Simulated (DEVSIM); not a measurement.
Device: TiN/SiO2/n-Si capacitor, at 300 K.

Layer 1 from the left is SiO2, thickness (nm) 5.60. Layer 2 from the left is Si, thickness (nm) 1900, Nd (cm⁻³) 9.6e16.

Metal gate on the left, work function 4.7 eV. Fixed charge at the semiconductor interface 2e10 cm⁻² (in units of +e); interface traps 1e12 cm⁻² eV⁻¹, uniform in energy, neutral level at 0.5 of the gap above the valence band.

Constants are typed, rounded textbook-type inputs, not results; the design itself was drawn at random and stands for no fabricated device. Values at 300 K.

SiO2: gap (eV) 9, affinity (eV) 0.9, permittivity 3.9. Si: gap (eV) 1.124, affinity (eV) 4.05, permittivity 11.7, Nc (cm⁻³) 2.86e19, Nv (cm⁻³) 3.1e19.

DEVSIM, 1D Poisson equation in equilibrium, Boltzmann statistics, complete ionisation; no quantum confinement or tunnelling. Metal contacts follow the ideal Schottky-Mott rule: no Fermi-level pinning, no interface dipoles.

Q: What does the simulation give for the minimum of the low-frequency capacitance, the threshold voltage (band bending 2φF)?

A: minimum of the low-frequency capacitance 0.188 μF/cm²; threshold voltage (band bending 2φF) -0.70 V.
